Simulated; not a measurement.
Start of a relaxation of MgI2 on MgI2 (MgI2 octahedral (1T); facing atoms over hollows or bridges):

```
CELL_PARAMETERS angstrom
      4.13330     0.00000     0.00000
     -2.06665     3.57955     0.00000
      0.00000     0.00000    27.90000
ATOMIC_POSITIONS crystal
  I  0.66667 0.33333 0.32258
  Mg 0.00000 0.00000 0.38351
  I  0.33333 0.66667 0.44444
  I  0.66667 0.33333 0.55556
  Mg 0.33333 0.66667 0.61649
  I  0.00000 0.00000 0.67742
```

Level of theory: PBE+D3(BJ) (plane waves to 420 eV, PAW). Scalar-relativistic, without spin–orbit coupling. Its k-point mesh 9×9×1, Fermi–Dirac width 0.01 eV. A dipole correction is on.

Held fixed: the whole cell; free forces relaxed under 0.012 eV/Å.

Q: What does it relax into, and how much energy is released?

A: The energy falls by 0.043 eV, and the end has space group P3m1, which the start had and the run cannot lower; the largest move of an atom within the cell is 0.199 Å (I3).

```
CELL_PARAMETERS angstrom
      4.13330     0.00000     0.00000
     -2.06665     3.57955     0.00000
      0.00000     0.00000    27.90000
ATOMIC_POSITIONS crystal
  I  0.66667 0.33333 0.31703
  Mg 0.00000 0.00000 0.37722
  I  0.33333 0.66667 0.43729
  I  0.66667 0.33333 0.56270
  Mg 0.33333 0.66667 0.62278
  I  0.00000 0.00000 0.68297
```
